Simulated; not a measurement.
The starting structures come from a database of crystals and need not be the phases stable at ambient conditions.

Consider the following.

```yaml
crystal:
  lattice:
    - [4.50617, 0.00000, 0.00000]
    - [0.00000, 4.50617, 0.00000]
    - [0.00000, 0.00000, 6.34882]
  atoms:
    - { symbol: Al, position: [0.00000, 0.00000, 0.00000] }
    - { symbol: In, position: [0.50000, 0.50000, 0.50000] }
    - { symbol: Sb, position: [0.00000, 0.50000, 0.23337] }
    - { symbol: Sb, position: [0.50000, 0.00000, 0.76663] }
```

Space group of this cell: P-4m2. The cell is taken as given.

Level of theory: r2SCAN (plane waves, PAW).

The current runs along the normal of the first two printed vectors; no spin-orbit coupling. Scaled by the factor s: all lengths (ions clamped). Meshes 8×8×6 and 8×8 across the current in all rows.

```json
[
 {"s": "0.98", "mean pressure (GPa)": "3.3", "slowest mid-gap decay constant κ (1/Å)": "0.103"},
 {"s": "1.00", "mean pressure (GPa)": "-0.1", "slowest mid-gap decay constant κ (1/Å)": "0.071"},
 {"s": "1.02", "mean pressure (GPa)": "-2.6", "slowest mid-gap decay constant κ (1/Å)": "?"}
]
```

Problem. Take the slope of the slowest mid-gap decay constant κ against ln s from the two given rows, extrapolate to s = 1.02, and say what the run there gives.

Solution. Slope = (0.103 − 0.071) / ln 0.98 = -1.58 1/Å. The line gives 0.071 + (-1.58) × ln 1.02 = 0.040 1/Å. The run gives 0.042 1/Å, so the line holds to about the rounding of the rows.
